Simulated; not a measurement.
**BaS: tensor shear ε_xy = +0.86 %**

The reference is BaS in the rock salt structure (space group Fm-3m, No. 225; a = 6.429 Å). Axes: x, y, z lie along the cube axes.

One thing is altered: tensor shear ε_xy = +0.86 % (engineering shear γ = 0.0172), atoms relaxed at fixed cell.

Computed with PBE, no spin-orbit coupling. Settings: 9×9×9 k-points, 0.05 eV Fermi–Dirac smearing.

| quantity | base | changed | shift |
|---|---|---|---|
| volume per atom | 33.21 Å³ | 33.21 Å³ | 0.00 Å³ |
| space group | Fm-3m (No. 225) | Immm (No. 71) | – |
| shortest interatomic distance | 3.214 Å | 3.214 Å | 0.000 Å |
| energy relative to the base (free energy F) | 0 meV/atom | +0.6 meV/atom | +0.6 meV/atom |
| pressure (mean of the normal stresses, compression positive) | -0.1 kbar | -0.1 kbar | 0.0 kbar |
| band gap | 2.23 eV | 2.21 eV | -0.02 eV |
| gap character | – | indirect, Γ → X | – |
| smallest direct gap | 2.35 eV | 2.33 eV | -0.02 eV |
| electron mass | 1.3 mₑ along k, 0.34 mₑ across (at X) | 1.3 mₑ along k, 0.34 mₑ across (at X) | – |
| valence-band top at Γ (three highest levels, from the VBM) | 0.00, 0.00, 0.00 eV | 0.00, -0.02, -0.04 eV | – |
| stress (xx, yy, zz, yz, xz, xy; compression positive) | – | (-0.01, -0.01, -0.01, 0.00, 0.00, -0.32) GPa | – |

Final structure:

```xyz
2
Lattice="0.0276 3.2144 3.2144 3.2144 0.0276 3.2144 3.2420 3.2420 0.0000" Properties=species:S:1:pos:R:3 pbc="T T T"
Ba     0.0000     0.0000     0.0000
S      3.2420     3.2420     3.2144
```

The cells carry an imposed strain or load. Effective masses come from finite differences of ±0.01 Å⁻¹. Along k means along the line from Γ to the band edge. Stability against distortions was not tested. Labels are those of the standard path for the cell's own space group.
